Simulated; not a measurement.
Take CsSnI3 in the cubic perovskite structure (space group Pm-3m, No. 221; a = 6.271 Å) as the base. Axes: x, y, z lie along the cube axes.

Level of theory: PBE, no spin-orbit coupling.

Strains are applied to the cell and any free atomic positions relax; under biaxial strain the out-of-plane vector relaxes too.

One change was made to it. Results:

The hole mass becomes 0.054 mₑ (at R) (base: 0.048 mₑ (at R)); the energy hardly moves; the band gap increases by 0.045 eV (0.45 eV → 0.50 eV).

Which of these changes matches the shifts?
A. biaxial strain +0.60 %, plane normal [001], relaxed out of plane
B. biaxial strain +3.00 %, plane normal [001], relaxed out of plane
C. biaxial strain +2.40 %, plane normal [001], relaxed out of plane
D. biaxial strain +1.80 %, plane normal [001], relaxed out of plane

A, biaxial strain +0.60 %, plane normal [001], relaxed out of plane. For comparison, the band gap in the other runs: biaxial strain +2.40 %, plane normal [001], relaxed out of plane gives 0.57 eV; biaxial strain +3.00 %, plane normal [001], relaxed out of plane gives 0.59 eV; biaxial strain +1.80 %, plane normal [001], relaxed out of plane gives 0.54 eV.

Spin-orbit coupling, missing from the scalar runs, can matter with I. Effective masses come from finite differences of ±0.01 Å⁻¹. No phonon test of stability was made. Many cubic perovskites are stable only at high temperature; tilts and polar distortions were not tested.
